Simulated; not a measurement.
Take MgO in the rock salt structure (space group Fm-3m, No. 225) as the base.

```yaml
crystal:
  lattice:
    - [0.00000, 2.12693, 2.12693]
    - [2.12693, 0.00000, 2.12693]
    - [2.12693, 2.12693, 0.00000]
  atoms:
    - { symbol: Mg, position: [0.50000, 0.50000, 0.50000] }
    - { symbol: O, position: [0.00000, 0.00000, 0.00000] }
```

Cartesian axes are those of the cell as printed.

Level of theory: Kohn–Sham DFT with the PBE functional, run with PAW and 420 eV plane waves, spin-orbit coupling left out.

Strains are applied to the cell and any free atomic positions relax.

One change was made to it. Results:

The shortest interatomic distance decreases by 0.014 Å (2.127 Å → 2.113 Å); the energy increases by 2.3 meV/atom.

### Question
What was done to the base?
(A) uniaxial strain ε_xx = −0.91 %
(B) tensor shear ε_xy = +2.50 %
(C) strain tensor (xx, yy, zz, yz, xz, xy) = (+0.91, −0.65, −0.08, −0.46, −0.80, +0.35) %

### Answer
C, strain tensor (xx, yy, zz, yz, xz, xy) = (+0.91, −0.65, −0.08, −0.46, −0.80, +0.35) %. For comparison, the energy relative to the base in the other runs: tensor shear ε_xy = +2.50 % gives +11 meV/atom; uniaxial strain ε_xx = −0.91 % gives +0.7 meV/atom.

No phonon test of stability was made. The base started in P3_121 and relaxed to Fm-3m at this level.
